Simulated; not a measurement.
Starting structure for Al on the 1x1 (0001) surface of hexagonal WC (cut with top plane W), one in a 2x2 cell, started at the site 'bridge W-W (span 2.9 Å)'.

```yaml
crystal:
  lattice:
    - [5.84411, 0.00000, 0.00000]
    - [-2.92206, 5.06115, 0.00000]
    - [0.00000, 0.00000, 28.00000]
  atoms:
    - { symbol: W, position: [0.00000, 0.00000, 0.34912] }
    - { symbol: W, position: [0.00000, 0.50000, 0.34912] }
    - { symbol: W, position: [0.50000, 0.00000, 0.34912] }
    - { symbol: W, position: [0.50000, 0.50000, 0.34912] }
    - { symbol: C, position: [0.33333, 0.16667, 0.39763] }
    - { symbol: C, position: [0.33333, 0.66667, 0.39763] }
    - { symbol: C, position: [0.83333, 0.16667, 0.39763] }
    - { symbol: C, position: [0.83333, 0.66667, 0.39763] }
    - { symbol: W, position: [0.00000, 0.00000, 0.44911] }
    - { symbol: W, position: [0.00000, 0.50000, 0.44911] }
    - { symbol: W, position: [0.50000, 0.00000, 0.44911] }
    - { symbol: W, position: [0.50000, 0.50000, 0.44911] }
    - { symbol: C, position: [0.33333, 0.16667, 0.50000] }
    - { symbol: C, position: [0.33333, 0.66667, 0.50000] }
    - { symbol: C, position: [0.83333, 0.16667, 0.50000] }
    - { symbol: C, position: [0.83333, 0.66667, 0.50000] }
    - { symbol: W, position: [0.00000, 0.00000, 0.55089] }
    - { symbol: W, position: [0.00000, 0.50000, 0.55089] }
    - { symbol: W, position: [0.50000, 0.00000, 0.55089] }
    - { symbol: W, position: [0.50000, 0.50000, 0.55089] }
    - { symbol: C, position: [0.33333, 0.16667, 0.60237] }
    - { symbol: C, position: [0.33333, 0.66667, 0.60237] }
    - { symbol: C, position: [0.83333, 0.16667, 0.60237] }
    - { symbol: C, position: [0.83333, 0.66667, 0.60237] }
    - { symbol: W, position: [0.00000, 0.00000, 0.65088] }
    - { symbol: W, position: [0.00000, 0.50000, 0.65088] }
    - { symbol: W, position: [0.50000, 0.00000, 0.65088] }
    - { symbol: W, position: [0.50000, 0.50000, 0.65088] }
    - { symbol: Al, position: [0.50000, 0.25000, 0.74088] }
```

Method: PBE (plane waves to 420 eV, PAW).

Slab: 29 atoms, 8.4 Å thick at the start under the adsorbate (thin: gaps and levels are the slab's own); k 6x6x1, smearing 0.1 eV, dipole-corrected; 12 atoms held, the rest relaxed; held to the start's symmetry, so lower structures may exist; no spin, no spin-orbit, no U, no dispersion correction. Held atoms (counted from 1): 1, 2, 3, 4, 5, 6, 7, 8, 9, 10, 11, 12.

Task: Which atoms move most when this structure relaxes, how far, and what energy is gained?

Result: the energy falls by 0.31 eV. At the end it is bonded to 3 W. In PBE it is, or lies within 0.03 eV of, the lowest of the starts that converged. Moves over a fifth of the largest (Å, atoms counted from 1):

| atom | Δx | Δy | Δz |
|---|---|---|---|
| Al29 | 0.71 | 0.41 | -0.40 |

Path of the relaxation:

```json
[
 {"step": "1", "E − E_final (eV)": "0.314", "largest force component (eV/Å)": "0.956"},
 {"step": "2", "E − E_final (eV)": "0.142", "largest force component (eV/Å)": "0.778"},
 {"step": "3", "E − E_final (eV)": "0.072", "largest force component (eV/Å)": "0.386"},
 {"step": "4", "E − E_final (eV)": "0.052", "largest force component (eV/Å)": "0.154"},
 {"step": "6", "E − E_final (eV)": "0.027", "largest force component (eV/Å)": "0.261"},
 {"step": "7", "E − E_final (eV)": "0.005", "largest force component (eV/Å)": "0.106"},
 {"step": "8", "E − E_final (eV)": "0.000", "largest force component (eV/Å)": "0.020"},
 {"step": "9", "E − E_final (eV)": "0.000", "largest force component (eV/Å)": "0.020"}
]
```
